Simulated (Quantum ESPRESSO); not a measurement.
Several settings converged on InN (P3m1, 4 atoms in the cell)

```
InN
1.0
    1.76115    -3.05040     0.00000
    1.76115     3.05040     0.00000
    0.00000     0.00000     5.67150
In N
2 2
Direct
  0.66667   0.33333   0.50882
  0.33333   0.66667   0.00000
  0.66667   0.33333   0.87900
  0.33333   0.66667   0.37900
```

Base method: PBE, GBRV 1.5 ultrasoft (PBE) pseudopotentials (plane waves; Quantum ESPRESSO).

Base settings: ecutwfc = 40 Ry; ecutrho = 200 Ry; occupations = smearing; smearing = fd; degauss = 0.0036749 Ry; potentials = {In: in_pbe_v1.4.uspp.F.UPF, N: n_pbe_v1.2.uspp.F.UPF}; K_POINTS = automatic 6 6 3 0 0 0; conv_thr = 1e-10 Ry; mixing_beta = 0.3.

The count of work is k-points × plane waves × bands × iterations; it is no time. 

**The k-point mesh**

The second cell is the first with its lattice scaled by 0.98.

Only quantities that move along the ladder and can be compared are tabulated.

```tsv
K_POINTS	free energy less the last step's (meV/atom)	energy of the compressed cell less the first (meV/atom)	pressure (GPa)	largest difference of a force vector from the last step's (eV/Å)	count of work / last
automatic 2 2 1 0 0 0	222.44	76.79	7.88	0.383	0.011
automatic 5 5 3 0 0 0	5.15	67.21	5.97	0.017	0.057
automatic 6 6 3 0 0 0	2.28	67.01	5.92	0.011	0.081
automatic 7 7 4 0 0 0	0.73	66.72	5.89	0.006	0.13
automatic 10 10 6 0 0 0	0.11	66.60	5.86	0.001	0.34
automatic 15 15 9 0 0 0	0.00	66.60	5.85	0.000	1.0
```

Coarsest K_POINTS that holds the pressure within 1 GPa of the last step, with all finer ones: automatic 5 5 3 0 0 0, at 0.057 of the last step's count of work; the step before is off by 2.0 GPa.

Coarsest K_POINTS that holds the energy of the compressed cell less the first within 2 meV/atom of the last step, with all finer ones: automatic 5 5 3 0 0 0, at 0.057 of the last step's count of work; the step before is off by 10 meV/atom.

Coarsest K_POINTS that holds the free energy within 0.5 meV/atom of the last step, with all finer ones: automatic 10 10 6 0 0 0, at 0.34 of the last step's count of work; the step before is off by 0.73 meV/atom.

The energy difference between the two cells stays within 1 meV/atom of the last step's from automatic 5 5 3 0 0 0 on, the total only from automatic 7 7 4 0 0 0 on: much of the error is common to both cells and cancels.

**The k-point mesh at a smearing width of 0.3 eV**

In this ladder: degauss = 0.02205 Ry.

Only quantities that move along the ladder and can be compared are tabulated.

```tsv
K_POINTS	free energy less the last step's (meV/atom)	pressure (GPa)	largest difference of a force vector from the last step's (eV/Å)	count of work / last
automatic 4 4 2 0 0 0	6.97	6.23	0.034	0.015
automatic 5 5 3 0 0 0	2.07	6.05	0.007	0.023
automatic 6 6 3 0 0 0	0.47	6.02	0.002	0.033
automatic 8 8 5 0 0 0	0.03	6.01	0.000	0.077
automatic 12 12 7 0 0 0	-0.01	6.02	0.000	0.21
automatic 17 17 10 0 0 0	0.02	6.02	0.000	0.56
automatic 21 21 12 0 0 0	0.00	6.02	0.000	1.0
```

Coarsest K_POINTS that holds the pressure within 0.1 GPa of the last step, with all finer ones: automatic 5 5 3 0 0 0, at 0.023 of the last step's count of work; the step before is off by 0.21 GPa.

Coarsest K_POINTS that holds the free energy within 1 meV/atom of the last step, with all finer ones: automatic 6 6 3 0 0 0, at 0.033 of the last step's count of work; the step before is off by 2.1 meV/atom.

Coarsest K_POINTS that holds the forces within 0.02 eV/Å of the last step, with all finer ones: automatic 5 5 3 0 0 0, at 0.023 of the last step's count of work; the step before is off by 0.034 eV/Å.

**The mesh under tetrahedron occupations**

In this ladder: occupations = tetrahedra_opt; smearing = default; degauss = default.

Only quantities that move along the ladder and can be compared are tabulated.

```csv
K_POINTS,free energy less the last step's (meV/atom),pressure (GPa),largest difference of a force vector from the last step's (eV/Å),count of work / last
automatic 5 5 3 0 0 0,5.66,5.97,0.022,0.028
automatic 6 6 3 0 0 0,2.64,5.92,0.015,0.040
automatic 7 7 4 0 0 0,0.94,5.89,0.007,0.065
automatic 11 11 6 0 0 0,0.10,5.86,0.002,0.20
automatic 16 16 9 0 0 0,0.00,5.85,0.000,0.55
automatic 20 20 11 0 0 0,0.00,5.85,0.000,1.0
```

Coarsest K_POINTS that holds the free energy within 5 meV/atom of the last step, with all finer ones: automatic 6 6 3 0 0 0, at 0.040 of the last step's count of work; the step before is off by 5.7 meV/atom.

Coarsest K_POINTS that holds the pressure within 0.1 GPa of the last step, with all finer ones: automatic 6 6 3 0 0 0, at 0.040 of the last step's count of work; the step before is off by 0.12 GPa.

Coarsest K_POINTS that holds the forces within 0.01 eV/Å of the last step, with all finer ones: automatic 7 7 4 0 0 0, at 0.065 of the last step's count of work; the step before is off by 0.015 eV/Å.

On the base run: the starting cell has typed, rounded lattice constants, without a prior relaxation at this level. Its lattice was rescaled by up to half a per cent. One atom was moved a little off its site on purpose. In the base run, with a pressure of about 6 GPa the cell is away from its equilibrium volume at this level. The run gives no clean gap (levels at the Fermi energy touch, overlap or are partly filled at this smearing), which alone does not show that the compound is a metal. Without a gap this mesh is coarse (it stands for a supercell whose shortest vector is 17 Å).
